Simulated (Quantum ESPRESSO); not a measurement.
Output of a Quantum ESPRESSO run (abridged):

```
     Message from routine setup:
     using ibrav=0 with symmetry is DISCOURAGED, use correct ibrav instead
     G-vector sticks info
     --------------------
     sticks:   dense  smooth     PW     G-vecs:    dense   smooth      PW
     Sum         793     637    187                77619    55679    8969

     bravais-lattice index     =            0
     lattice parameter (alat)  =       6.7747  a.u.
     unit-cell volume          =    1164.2259 (a.u.)^3
     number of atoms/cell      =            8
     number of atomic types    =            2
     number of electrons       =       100.00
     number of Kohn-Sham states=           60
     kinetic-energy cutoff     =      50.0000  Ry
     charge density cutoff     =     250.0000  Ry
     scf convergence threshold =      1.0E-10
     mixing beta               =       0.3000
     number of iterations used =            8  plain     mixing
     Exchange-correlation=  SLA  PZ   NOGX NOGC
                           (   1   1   0   0   0   0   0)

     crystal axes: (cart. coord. in units of alat)
               a(1) = (   1.000000   0.000000   0.000000 )
               a(2) = (  -0.500000   0.866025   0.000000 )
               a(3) = (   0.000000   0.000000   4.323570 )

     reciprocal axes: (cart. coord. in units 2 pi/alat)
               b(1) = (  1.000000  0.577350 -0.000000 )
               b(2) = (  0.000000  1.154701  0.000000 )
               b(3) = (  0.000000 -0.000000  0.231290 )

     ./ga_lda_v1.4.uspp.F.UPF
     Pseudo is Ultrasoft + core correction, Zval = 19.0
     Using radial grid of  871 points,  6 beta functions with:
     Q(r) pseudized with  8 coefficients,  rinner =    1.250   1.250   1.250
                                                       1.250   1.250

     ./s_lda_v1.4.uspp.F.UPF
     Pseudo is Ultrasoft + core correction, Zval =  6.0
     Using radial grid of  907 points,  6 beta functions with:
     Q(r) pseudized with  8 coefficients,  rinner =    1.300   1.300   1.300
                                                       1.300   1.300

     atomic species   valence    mass     pseudopotential
     Ga               19.00    69.72300     Ga( 1.00)
     S                 6.00    32.06000     S ( 1.00)

     24 Sym. Ops., with inversion, found (12 have fractional translation)

   Cartesian axes

     site n.     atom                  positions (alat units)
         1        Ga     tau(   1) = (  -0.0000000   0.5773503   0.7350070  )
         2        Ga     tau(   2) = (   0.5000000   0.2886751   2.8967922  )
         3        Ga     tau(   3) = (  -0.0000000   0.5773503   1.4267783  )
         4        Ga     tau(   4) = (   0.5000000   0.2886751   3.5885635  )
         5        S      tau(   5) = (  -0.0000000   0.5773503   2.5941423  )
         6        S      tau(   6) = (   0.5000000   0.2886751   0.4323570  )
         7        S      tau(   7) = (  -0.0000000   0.5773503   3.8912134  )
         8        S      tau(   8) = (   0.5000000   0.2886751   1.7294282  )

     number of k points=    14  Marzari-Vanderbilt smearing, width (Ry)=  0.0100
                       cart. coord. in units 2pi/alat
        k(    1) = (   0.0000000   0.0000000   0.0000000), wk =   0.0277778
        k(    2) = (   0.0000000   0.0000000  -0.1156452), wk =   0.0277778
        k(    3) = (   0.0000000   0.1924501   0.0000000), wk =   0.1666667
   [... 11 lines left out ...]

     Dense  grid:    77619 G-vectors     FFT dimensions: (  36,  36, 150)

     Smooth grid:    55679 G-vectors     FFT dimensions: (  32,  32, 144)

     Initial potential from superposition of free atoms

     starting charge      95.9999, renormalised to     100.0000

     Self-consistent Calculation

     iteration #  1     ecut=    50.00 Ry     beta= 0.30
     Davidson diagonalization with overlap
     ethr =  1.00E-02,  avg # of iterations =  4.4

     total energy              =   -1752.44928809 Ry
     estimated scf accuracy    <      18.28142301 Ry

     iteration #  2     ecut=    50.00 Ry     beta= 0.30
     Davidson diagonalization with overlap
     ethr =  1.00E-02,  avg # of iterations =  2.0

     total energy              =   -1756.53911225 Ry
     estimated scf accuracy    <       0.50398368 Ry

     iteration #  3     ecut=    50.00 Ry     beta= 0.30
     Davidson diagonalization with overlap
     ethr =  5.04E-04,  avg # of iterations =  2.0

     total energy              =   -1756.63736468 Ry
     estimated scf accuracy    <       0.06526406 Ry

   [... 10 blocks of this kind left out ...]

     iteration # 14     ecut=    50.00 Ry     beta= 0.30
     Davidson diagonalization with overlap
     ethr =  2.28E-12,  avg # of iterations =  7.3

     total energy              =   -1756.63474167 Ry
     estimated scf accuracy    <          1.8E-09 Ry

     iteration # 15     ecut=    50.00 Ry     beta= 0.30
     Davidson diagonalization with overlap
     ethr =  1.82E-12,  avg # of iterations =  2.0

     End of self-consistent calculation

          k = 0.0000 0.0000 0.0000 (  6959 PWs)   bands (ev):

   -87.2413 -87.2413 -87.2412 -87.2412 -87.2405 -87.2405 -87.2404 -87.2404
   -87.2054 -87.2054 -87.1923 -87.1921  -8.3064  -8.3033  -8.1779  -8.1779
    -8.1777  -8.1777  -8.1243  -8.1243  -8.1242  -8.1242  -8.0916  -8.0916
    -8.0916  -8.0916  -8.0595  -8.0414  -7.9555  -7.9555  -7.9554  -7.9554
    -7.4957  -7.2929  -7.2016  -6.9849  -0.2947   0.1829   1.9860   3.1903
     5.0959   5.0959   5.1874   5.1874   5.1935   5.2070   5.2070   5.3021
     5.3021   6.7266   8.1237   8.8767   9.3492   9.5612  11.2387  11.2387
    11.3598  11.3598  12.3329  12.3334

          k = 0.0000 0.0000-0.1156 (  7038 PWs)   bands (ev):

   -87.2414 -87.2414 -87.2414 -87.2414 -87.2405 -87.2405 -87.2405 -87.2405
   -87.2054 -87.2054 -87.1923 -87.1923  -8.3049  -8.3049  -8.1778  -8.1778
    -8.1778  -8.1778  -8.1243  -8.1243  -8.1243  -8.1243  -8.0916  -8.0916
    -8.0916  -8.0916  -8.0508  -8.0508  -7.9554  -7.9554  -7.9554  -7.9554
    -7.4257  -7.4257  -7.0615  -7.0615  -0.0904  -0.0904   2.5462   2.5462
     5.1249   5.1249   5.1249   5.1249   5.2713   5.2713   5.2713   5.2713
     5.9453   5.9453   8.6098   8.6098   9.4362   9.4362  11.2944  11.2944
    11.2944  11.2944  12.4383  12.4383

   [... 12 blocks of this kind left out ...]

     the Fermi energy is     7.3355 ev

!    total energy              =   -1756.63474167 Ry
     estimated scf accuracy    <          7.8E-11 Ry
     smearing contrib. (-TS)   =       0.00000000 Ry
     internal energy E=F+TS    =   -1756.63474167 Ry

     The total energy is F=E-TS. E is the sum of the following terms:
     one-electron contribution =   -1779.12738102 Ry
     hartree contribution      =     920.76975046 Ry
     xc contribution           =    -224.56814666 Ry
     ewald contribution        =    -673.70896446 Ry

     convergence has been achieved in  15 iterations

     Forces acting on atoms (cartesian axes, Ry/au):

     atom    1 type  1   force =     0.00000000   -0.00000000    0.00705682
     atom    2 type  1   force =     0.00000000    0.00000000    0.00705682
     atom    3 type  1   force =     0.00000000    0.00000000   -0.00705682
     atom    4 type  1   force =     0.00000000    0.00000000   -0.00705682
     atom    5 type  2   force =     0.00000000   -0.00000000    0.00916113
     atom    6 type  2   force =     0.00000000    0.00000000    0.00916113
     atom    7 type  2   force =    -0.00000000   -0.00000000   -0.00916113
     atom    8 type  2   force =    -0.00000000   -0.00000000   -0.00916113

     Total force =     0.023128     Total SCF correction =     0.000062

          total   stress  (Ry/bohr**3)                   (kbar)     P=      -29.96
  -0.00018724  -0.00000000  -0.00000000          -27.54       -0.00       -0.00
  -0.00000000  -0.00018724   0.00000000           -0.00      -27.54        0.00
   0.00000000   0.00000000  -0.00023651            0.00        0.00      -34.79

   JOB DONE.
```

**Question.** Reconstruct the input of this run.

**Answer.** Other spellings and defaults could give the same log, and not every line can be read from it. The input that was run (DFT, LDA (PZ), plane waves, GBRV 1.5 ultrasoft (LDA) pseudopotentials):

```fortran
&control
    calculation = 'scf',
    prefix = 'gas',
    outdir = './work',
    pseudo_dir = './',
    tprnfor = .true.,
    tstress = .true.,
/
&system
    ibrav = 0,
    nat = 8,
    ntyp = 2,
    ecutwfc = 50,
    ecutrho = 250,
    occupations = 'smearing',
    smearing = 'marzari-vanderbilt',
    degauss = 0.0099958,
/
&electrons
    conv_thr = 1.0d-10,
    mixing_beta = 0.3,
/
ATOMIC_SPECIES
Ga    69.7230  ga_lda_v1.4.uspp.F.UPF
S     32.0600  s_lda_v1.4.uspp.F.UPF
CELL_PARAMETERS angstrom
   3.5849999581     0.0000000000     0.0000000000
  -1.7924999791     3.1047010363     0.0000000000
   0.0000000000     0.0000000000    15.5000000000
ATOMIC_POSITIONS crystal
Ga    0.3333333333    0.6666666667    0.1700000000
Ga    0.6666666667    0.3333333333    0.6700000000
Ga    0.3333333333    0.6666666667    0.3300000000
Ga    0.6666666667    0.3333333333    0.8300000000
S     0.3333333333    0.6666666667    0.6000000000
S     0.6666666667    0.3333333333    0.1000000000
S     0.3333333333    0.6666666667    0.9000000000
S     0.6666666667    0.3333333333    0.4000000000
K_POINTS automatic
6 6 2  0 0 0
```

The starting cell comes from a database of published, mostly measured structures (it also holds non-ambient and calculated ones), without a prior relaxation at this level.
